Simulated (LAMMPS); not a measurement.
Quenches with several potentials: a melt of Al (fcc), cooled from 1400 K to 300 K at 1e+13 K/s, at zero pressure. The cells differ in size, which can affect whether a melt crystallises: 108 atoms for the bond-order potential, 500 for the two MEAM ones, 864 for AlCu.adp and Al_zhou.eam.alloy, and 2048 for the others.

Models:
- EAM-type AlCu.adp: classical MD, pair style adp, file AlCu.adp (LAMMPS); Apostol and Mishin, Phys Rev B 83, 054116 (2011)
- EAM-type AlCu.eam.alloy: classical MD, pair style eam/alloy, file AlCu.eam.alloy (LAMMPS); Cai and Ye, Phys Rev B, 54, 8398-8410 (1996)
- EAM-type AlFe_mm.eam.fs: classical MD, pair style eam/fs, file AlFe_mm.eam.fs (LAMMPS); Mendelev, Srolovitz, Ackland and Han, J Mater Res 20, 208-218 (2005)
- EAM-type Al_jnp.eam: classical MD, pair style eam, file Al_jnp.eam (LAMMPS); Jacobsen, Norskov and Puska, Phys Rev B, 35, 7423 (1987)
- EAM-type Al_mm.eam.fs: classical MD, pair style eam/fs, file Al_mm.eam.fs (LAMMPS)
- EAM-type Al_zhou.eam.alloy: classical MD, pair style eam/alloy, file Al_zhou.eam.alloy (LAMMPS); Zhou et al, Acta Mater, 49, 4005 (2001)
- EAM-type NiAlH_jea.eam.alloy: classical MD, pair style eam/alloy, file NiAlH_jea.eam.alloy (LAMMPS); Moody and Baskes, Modell Sim Mater Sci Eng, 3, 289-307 (1995)
- MEAM AlSiMgCuFe.meam: classical MD, pair style meam, file AlSiMgCuFe.meam (LAMMPS); Jelinek, Groh, Horstemeyer, Houze, Kim, Wagner, Moitra and Baskes, Phys Rev B, 85, 245102 (2012)
- MEAM MoCoNiVFeAlCr_2nn.meam: classical MD, pair style meam, file MoCoNiVFeAlCr_2nn.meam (LAMMPS); Wang, J., Kwon, H., Kim, H.S. et al. A neural network model for high entropy alloy design. npj Comput Mater 9, 60 (2023).
- bond-order AlCu.bop.table: classical MD, pair style bop, file AlCu.bop.table (LAMMPS); Zhou, Ward, and Foster, Phys. Chem. Chem. Phys., under consideration

| potential | state | density | coordination number | most common Al-Al-Al angle | energy above the crystal (both relaxed to 0 K) | rough cost (ms per atom and simulated ps) |
|---|---|---|---|---|---|---|
| bond-order AlCu.bop.table | glass | 2.67 g/cm³ (one sample) | 11.6 (counted to 3.54 Å) | at the 3° bin centred on 55.5°, after smoothing over three bins (mean of all 97°) | 0.037 eV/atom | 30 to 100 |
| EAM-type AlCu.adp | glass | 2.57 g/cm³ (one sample) | 12.9 (counted to 3.78 Å) | at the 3° bin centred on 58.5°, after smoothing over three bins (mean of all 96°) | 0.066 eV/atom | 3 to 10 |
| EAM-type AlCu.eam.alloy | partly crystallised | 2.56 g/cm³ (one sample) | 12.9 (counted to 3.74 Å) | at the 3° bin centred on 58.5°, after smoothing over three bins (mean of all 96°) | - | 1 to 3 |
| EAM-type AlFe_mm.eam.fs | glass | 2.57 g/cm³ (one sample) | 12.8 (counted to 3.74 Å) | at the 3° bin centred on 58.5°, after smoothing over three bins (mean of all 96°) | 0.074 eV/atom | 1 to 3 |
| EAM-type Al_jnp.eam | crystallised | 2.77 g/cm³ (one sample) | 12.1 (counted to 3.42 Å) | at the 3° bin centred on 58.5°, after smoothing over three bins (mean of all 97°) | 0.012 eV/atom | 1 to 3 |
| EAM-type Al_mm.eam.fs | glass | 2.54 g/cm³ (one sample) | 12.5 (counted to 3.66 Å) | at the 3° bin centred on 58.5°, after smoothing over three bins (mean of all 96°) | 0.081 eV/atom | 1 to 3 |
| EAM-type Al_zhou.eam.alloy | glass | 2.49 g/cm³ (one sample) | 12.9 (counted to 3.78 Å) | at the 3° bin centred on 58.5°, after smoothing over three bins (mean of all 96°) | 0.051 eV/atom | 3 to 10 |
| EAM-type NiAlH_jea.eam.alloy | liquid | 2.38 g/cm³ (one sample) | 11.9 (counted to 3.78 Å) | at the 3° bin centred on 55.5°, after smoothing over three bins (mean of all 96°) | 0.038 eV/atom | 0.3 to 1 |
| MEAM AlSiMgCuFe.meam | glass | 2.41 g/cm³ (one sample) | 9.3 (counted to 3.42 Å) | at the 3° bin centred on 58.5°, after smoothing over three bins (mean of all 98°) | 0.012 eV/atom | 3 to 10 |
| MEAM MoCoNiVFeAlCr_2nn.meam | glass | 2.56 g/cm³ (one sample) | 11.0 (counted to 3.46 Å) | at the 3° bin centred on 58.5°, after smoothing over three bins (mean of all 97°) | 0.082 eV/atom | 10 to 30 |

Costs are rough: whole-run CPU time with set-up and analysis, from shared machines, in bands a factor of about three wide.

Caution (rows EAM-type AlCu.eam.alloy; EAM-type Al_jnp.eam): the cell keeps the atom count and shape of the starting crystal, which eases freezing.

Caution: the potential EAM-type AlFe_mm.eam.fs is made for dilute Fe in Al.

Caution: the potential EAM-type NiAlH_jea.eam.alloy is made for Ni, Ni3Al and hydrogen in them.
